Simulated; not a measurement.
Consider a (10-10) superlattice of 4 layers of ZnO and 2 of CdO (both in the wurtzite type), in-plane lattice that of CdO; the cell holds Zn8O12Cd4 (CdO held in this type, which need not be the stable form).

Method: PBE (plane waves to 420 eV, PAW). Scalar-relativistic, without spin–orbit coupling; PBE gaps are too small against experiment. Its k-point mesh 9×5×2, Fermi–Dirac width 0.01 eV.

**Question.** Predict its period and gap.

**Answer.** 
| Quantity | Result |
|---|---|
| period | 16.53 Å |
| in-plane lattice vector | 3.670 Å |
| strain of bulk ZnO held on this lattice, in plane and along the normal | +11.91 and +9.50 %, then -10.28 % |
| PBE gap of the superlattice over the mesh and listed points off it | under 0.05 eV |
